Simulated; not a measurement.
## Response to strain in CaMg2Bi2

The reference is CaMg2Bi2 (space group P-3m1, No. 164; a = 4.7347 Å, c = 7.5977 Å). Axes: x lies along a and z along c of the hexagonal cell.

Strains are applied to the cell and any free atomic positions relax.

Levels (PAW): PBEsol (420 eV, scalar-relativistic without spin-orbit coupling); HSE06 (420 eV, no spin-orbit coupling).

Band gaps by level, all at the geometries relaxed with PBEsol:

| case | PBEsol | HSE06 |
|---|---|---|
| base | 0.52 eV | 1.11 eV |
| isotropic strain −0.51 % | 0.58 eV | 1.14 eV |
| uniaxial strain ε_zz = −5.91 % | 0.26 eV | 0.69 eV |
| uniaxial strain ε_zz = −2.78 % | 0.45 eV | 0.92 eV |

Single points use the geometry relaxed with PBEsol. The hybrid gap comes from the SCF mesh plus the semilocal run's edge points and a few special points and is an upper bound. Spin-orbit coupling, missing from the scalar runs, can matter with Bi. Stability against distortions was not tested.
